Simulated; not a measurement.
Start of a relaxation of BP-ML on ZnO-ML (BP-ML is planar boron phosphide; ZnO-ML and BP-ML a predicted or substrate-bound sheet, here free; layers strained to one cell):

```yaml
crystal:
  lattice:
    - [3.27111, 0.00000, 0.00000]
    - [-1.63556, 2.83287, 0.00000]
    - [0.00000, 0.00000, 21.35000]
  atoms:
    - { symbol: Zn, position: [0.33333, 0.66667, 0.42155] }
    - { symbol: O, position: [0.66667, 0.33333, 0.42155] }
    - { symbol: B, position: [0.33333, 0.66667, 0.57845] }
    - { symbol: P, position: [0.66667, 0.33333, 0.57845] }
```

These are PBE+D3(BJ) (plane waves to 420 eV, PAW) values and carry that method's errors. Spin–orbit coupling is left out. Its k-point mesh 12×12×1, Fermi–Dirac width 0.01 eV. A dipole correction is on.

Held fixed: the whole cell; free forces relaxed under 0.012 eV/Å.

Question: What does it relax into, and how much energy is released?

Answer: The energy falls by 0.006 eV, and the end has space group P3m1, which the start had and the run cannot lower; the largest move of an atom within the cell is 0.090 Å (O2).

```yaml
crystal:
  lattice:
    - [3.27111, 0.00000, 0.00000]
    - [-1.63556, 2.83287, 0.00000]
    - [0.00000, 0.00000, 21.35000]
  atoms:
    - { symbol: Zn, position: [0.33333, 0.66667, 0.41834] }
    - { symbol: O, position: [0.66667, 0.33333, 0.41734] }
    - { symbol: B, position: [0.33333, 0.66667, 0.58228] }
    - { symbol: P, position: [0.66667, 0.33333, 0.58204] }
```
